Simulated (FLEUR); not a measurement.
# Equation of state of zinc-blende BN (space group 216): energy against volume (FLEUR, PBE)

```yaml
crystal:
  lattice:
    - [0.00000, 1.77536, 1.77536]
    - [1.77536, 0.00000, 1.77536]
    - [1.77536, 1.77536, 0.00000]
  atoms:
    - { symbol: B, position: [0.00000, 0.00000, 0.00000] }
    - { symbol: N, position: [0.75000, 0.75000, 0.75000] }
```

Computed with PBE, all-electron FLAPW (FLEUR), scalar-relativistic valence (FLEUR). Settings: Kmax = 5.02 1/bohr; GmaxXC = 20.1 1/bohr; xcFunctional = pbe; jspins = 1; l_soc = F; mode = hist; fermiSmearingEnergy = 0.00036749 Htr; mesh (inpgen div1-3) = 15 15 15; inpgen gamma flag = false; Gmax = 20.1 1/bohr; numbands = 0; maxIterBroyd = 25; imix = Anderson; alpha = 0.05; precondParam = 0; minDistance = 1e-05 me/bohr^3. The cell above is the first row's. The rows scale it uniformly. In all rows fractional positions and the k mesh are held. E is the free energy at the stated smearing, counted from the lowest row.

```csv
V (Å^3/atom),E (meV/atom)
5.596,?
5.717,12.75
5.839,3.11
5.961,0.00
6.082,2.58
6.204,10.69
6.326,23.39
6.447,40.55
6.569,61.57
```

Fit E against V with the third-order Birch-Murnaghan form, a cubic in V^(-2/3), and predict the withheld value at V = 5.596.

With u = V^(-2/3) - 0.298, the rows have u = 0.014767, 0.010395, 0.006173, 0.002125, -0.001822, -0.005643, -0.009312, -0.012898. Least squares gives E = 6.284 - 2078.02·u + 170907·u² - 34858·u³. Residuals (row less fit): -0.004, -0.001, 0.039, -0.060, 0.052, -0.069, 0.067, -0.023; standard error 0.066 (degrees of freedom: 4). Its minimum lies at u = 0.006091, so V0 = (0.304091)^(-3/2) = 5.963. There d²E/du² = 340500 and d³E/du³ = -209100, so B0 = (4/9) × 5.963^(-7/3) × 340500 × 0.160218 = 376 GPa (the last factor turns the table's units into GPa), and B0' = 4 + (2/3) × 0.304091 × (-209100)/340500 = 3.9. At the withheld row, u = 0.019260, so E = 6.284 - 2078.02 × 0.019260 + 170907 × 0.019260² - 34858 × 0.019260³ = 29.410 meV/atom. The calculation gives 29.36 meV/atom, 0.050 meV/atom below the prediction (0.1 % of the range of E in the table). The row lies outside the fitted rows, so this is an extrapolation. From the scatter of the fitted rows alone, a prediction at this place has a standard error of 0.195 meV/atom, so the miss is 0.3 times that.

Carrying the step between the two nearest rows on in a straight line would have given 22.31, off by 7.05; series whose last step already gives the withheld value aren't shown. The scan was laid around a cell of about the measured size, scaled by a guess for this functional. The runs keep the symmetry of the cell, so they don't test it for distortions. Values depend on the basis (sphere radii, cutoffs, local orbitals), which need not be converged. Cutoffs and mesh are single choices, not tested for convergence of this quantity. Series with a scatter that would blur these digits, or in which a gap closes, are not shown. Nor are scans whose minimum lies at an end fitted in this form.
